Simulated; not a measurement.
A periodic model of amorphous Si₃₀N₄₀W: The frame is taken from the quench, at a set temperature of 300 K (mean kinetic temperature of the stretch 340 K), run with the CHGNet potential and a short-range wall. N atoms were pushed apart under 1.9 Å during the dynamics, to hinder bonds among them. The volume is set by the preparation, not predicted. It is a model cell: composition and starting density were chosen by hand, and all elements were melted together. Formal charges leave 6 electrons over. Levels lie close to the Fermi energy in this frame, and no moments were tried. The stretch lasted under a few ps.

```
WN40Si30
1.0
    9.30528     0.00000     0.00000
    0.00000     9.30528     0.00000
    0.00000     0.00000     9.30528
Si N W
30 40 1
Direct
  0.77633   0.11435   0.72545
  0.27566   0.90879   0.57770
  0.06128   0.74298   0.99584
  0.06319   0.97878   0.79307
  0.48775   0.82713   0.37280
  0.95863   0.45755   0.03513
  0.71747   0.89633   0.50171
  0.96142   0.61526   0.29312
  0.53584   0.90809   0.78133
  0.36812   0.66602   0.12947
  0.94171   0.23801   0.56818
  0.32643   0.20385   0.44663
  0.63789   0.29095   0.45261
  0.19854   0.41806   0.24091
  0.98128   0.77326   0.55847
  0.61502   0.10791   0.26826
  0.25304   0.62943   0.46020
  0.28817   0.70013   0.77619
  0.92063   0.51749   0.75792
  0.40675   0.42054   0.66519
  0.79271   0.80476   0.81960
  0.68819   0.58669   0.48536
  0.93174   0.93002   0.23766
  0.55940   0.12498   0.97279
  0.07806   0.14769   0.37182
  0.77770   0.28251   0.00520
  0.11413   0.18422   0.04723
  0.41652   0.37078   0.01454
  0.33088   0.18913   0.78797
  0.61888   0.87526   0.10369
  0.05442   0.06799   0.19576
  0.95802   0.86894   0.90545
  0.28566   0.56698   0.27912
  0.78164   0.58023   0.31924
  0.22489   0.05582   0.47666
  0.57399   0.45506   0.54313
  0.85057   0.68213   0.67501
  0.49053   0.22786   0.36550
  0.77166   0.46816   0.00893
  0.47147   0.07640   0.82053
  0.75361   0.21919   0.57265
  0.25610   0.72653   0.97593
  0.60683   0.74466   0.49990
  0.95941   0.08644   0.69379
  0.70574   0.94206   0.69278
  0.38485   0.84112   0.70771
  0.29201   0.56991   0.64267
  0.38606   0.35903   0.84058
  0.30990   0.79773   0.43866
  0.19062   0.09070   0.88682
  0.34265   0.25879   0.61456
  0.18043   0.29844   0.37303
  0.57158   0.28610   0.04429
  0.25546   0.31469   0.09060
  0.97290   0.39342   0.65001
  0.63090   0.80740   0.91920
  0.96497   0.28170   0.00173
  0.12306   0.83260   0.67284
  0.49676   0.76909   0.19694
  0.01855   0.57403   0.90425
  0.47529   0.52740   0.08098
  0.89335   0.88791   0.44270
  0.73026   0.26866   0.28800
  0.02065   0.46855   0.20365
  0.75963   0.96458   0.18264
  0.58010   0.98392   0.40892
  0.00222   0.76741   0.17250
  0.51440   0.03286   0.11827
  0.73200   0.14404   0.89497
  0.06474   0.63862   0.45740
  0.65615   0.44730   0.18781
```

Computed with PBE, scalar-relativistic without spin-orbit coupling (plane waves to 420 eV, PAW). Sampling: the zone centre alone; Fermi-Dirac width 0.02 eV; no spin polarisation. One k-point is coarse where levels lie close to the Fermi energy, as here: forces can move by some tenths of an eV/Å on a denser mesh.

Question: What static pressure (without the ions' kinetic part) does the frame have on this sampling and cutoff?

Answer: 5.76 GPa

Question: Predict the force on each atom.

Answer: 
```tsv
atom	Fx	Fy	Fz
Si1	0.93	-0.22	-0.67
Si2	-1.67	0.58	-1.67
Si3	0.62	-1.24	0.18
Si4	0.51	0.89	0.58
Si5	-0.66	-1.31	1.27
Si6	0.00	1.14	-0.20
Si7	-1.86	0.12	-0.14
Si8	1.29	0.99	0.71
Si9	-0.69	0.43	0.51
Si10	-1.12	-2.00	-0.38
Si11	0.66	-0.81	0.03
Si12	0.40	0.56	-0.65
Si13	-0.63	2.09	1.84
Si14	-1.20	-1.52	-1.78
Si15	1.18	-2.22	-0.20
Si16	-0.97	-0.60	-0.96
Si17	-1.39	-1.10	-1.28
Si18	-0.88	0.17	1.08
Si19	-0.38	0.98	-0.83
Si20	0.65	1.75	-0.48
Si21	0.89	0.37	-0.27
Si22	-0.10	-0.18	-0.45
Si23	-0.68	-0.93	-0.71
Si24	0.62	-0.19	-1.17
Si25	0.01	-0.76	0.87
Si26	-0.87	-0.06	-0.66
Si27	1.33	-0.69	-0.98
Si28	-1.03	1.62	0.77
Si29	-1.27	-0.83	-0.39
Si30	-0.50	0.22	-0.62
N31	0.16	0.88	1.50
N32	-0.78	0.52	-1.02
N33	1.06	1.94	1.13
N34	-0.66	-0.42	1.10
N35	-0.99	-0.54	-0.36
N36	-0.47	-1.48	0.46
N37	-0.15	0.40	0.78
N38	-1.71	-0.22	-0.43
N39	2.00	1.09	-0.73
N40	0.86	-0.39	0.36
N41	-0.34	-1.67	1.12
N42	-0.62	-0.04	0.05
N43	-0.03	0.57	-0.40
N44	-1.51	1.19	-0.45
N45	0.12	-1.50	-0.49
N46	1.78	0.45	1.17
N47	0.81	-1.06	-0.71
N48	-0.19	0.57	-0.84
N49	2.77	0.79	-1.52
N50	-1.02	0.49	0.19
N51	0.30	-0.02	0.82
N52	1.60	0.09	0.16
N53	0.97	0.35	0.64
N54	-1.52	-0.71	0.63
N55	0.49	0.11	-0.14
N56	0.23	0.97	-0.04
N57	0.07	-1.68	-0.36
N58	0.72	1.00	0.55
N59	1.26	1.41	1.82
N60	0.67	0.89	0.85
N61	0.29	-0.09	-0.24
N62	0.21	0.56	-1.18
N63	0.31	-0.18	0.01
N64	0.96	0.66	0.13
N65	0.65	-0.16	0.42
N66	1.14	-0.03	0.04
N67	-0.70	-1.17	1.02
N68	0.24	-0.61	0.36
N69	0.11	-0.36	0.90
N70	-1.71	0.94	-0.59
W71	-0.58	-0.78	-0.09
```
(forces in eV/Å)
